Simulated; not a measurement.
Start of a relaxation of rock-salt NbN (1 1 1) on rock-salt MgO (1 1 1) (film strained to the substrate, started from cuts of the bulks and a machine-learned relaxation; slabs Mg6O5 and N4Nb4, which can lie off the formulas), prepared with a machine-learned potential:

```xyz
19
Lattice="3.0078 0.0000 -0.0329 1.5039 2.6048 0.0317 0.9713 1.7793 26.4653" Properties=species:S:1:pos:R:3 pbc="T T T"
Mg     2.2102     0.8738     1.5132
Mg     3.7088     1.6320     4.0660
Mg     2.2291     2.4593     6.5460
Mg     2.2640     0.6789     8.9718
Mg     3.8099     1.4953    11.4180
Mg     2.3775     2.2937    13.9599
O      2.1948     2.5261     2.8960
O      2.2166     0.7411     5.2947
O      3.7475     1.5704     7.7344
O      2.2853     2.3906    10.2125
O      3.8271     3.2104    12.6479
N      3.9450     2.9106    15.4484
N      2.4954     3.7434    18.1757
N      2.5226     1.9460    20.9467
N      4.0540     2.7051    23.7668
Nb     2.4894     1.9491    16.7744
Nb     4.0132     2.9052    19.5560
Nb     2.5571     3.6068    22.3809
Nb     2.5452     1.7953    25.0075
```

All values below come from PBE (plane waves to 420 eV, PAW). Scalar-relativistic, without spin–orbit coupling; the runs are not spin-polarised. Its k-point mesh 12×12×1, Fermi–Dirac width 0.05 eV.

Held fixed: cell quantities a, b, gamma; free forces relaxed under 0.04 eV/Å.

Task: What does it relax into, and how much energy is released?

Result: The energy falls by 1.125 eV, and the end has space group P1.

```xyz
19
Lattice="3.0079 -0.0002 0.0141 1.5037 2.6050 -0.0153 1.3738 1.0811 25.4759" Properties=species:S:1:pos:R:3 pbc="T T T"
Mg     2.6239     0.7645     1.2684
Mg     4.1194     1.6479     3.7570
Mg     2.6029     2.5410     6.2012
Mg     2.5886     0.8326     8.6730
Mg     4.0769     1.7305    11.1299
Mg     2.5574     2.6297    13.5760
O      2.6200     2.5062     2.5001
O      2.6099     0.7908     4.9689
O      4.1002     1.6865     7.4276
O      2.5810     2.5843     9.8700
O      4.0691     3.4826    12.3263
N      4.0527     1.7766    14.9182
N      2.5340     2.6725    17.5380
N      2.5198     0.9626    20.2579
N      4.0113     1.8533    22.9137
Nb     2.5417     0.9224    16.2209
Nb     4.0306     1.8181    18.8683
Nb     2.5131     2.7112    21.5658
Nb     2.5025     0.9932    24.1416
```
